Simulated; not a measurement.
Base system: ZrB$_{2}$ (space group P6/mmm, No. 191; a = 3.1714 Å, c = 3.5418 Å; relaxed with 0.1 eV smearing). Axes: x lies along a and z along c of the hexagonal cell.

All numbers come from an electronic-structure code, PBE, PAW, cutoff 420 eV, without spin-orbit coupling.

It is then changed as follows: tensor shear ε_xz = +2.00 % (engineering shear γ = 0.0400); the atoms relax in the strained cell.

Task: Predict the stress tensor and what it implies for the stiffness.

Result: Stress of the strained cell less that of the base (GPa, compression positive):
```
    0.6     0.0   -10.0
    0.0     0.1     0.0
  -10.0     0.0     0.7
```

Then −Δσ/γ with γ = 2ε = 0.0400 gives secant stiffness values (nonlinear terms included at this strain): C55 ≈ 251 GPa.

As a check, the harmonic strain energy −½ V₀ Δσ:ε is 13 meV/atom; the computed energy rise is 13 meV/atom.

Stability against distortions was not tested. The final runs are not spin-polarised.
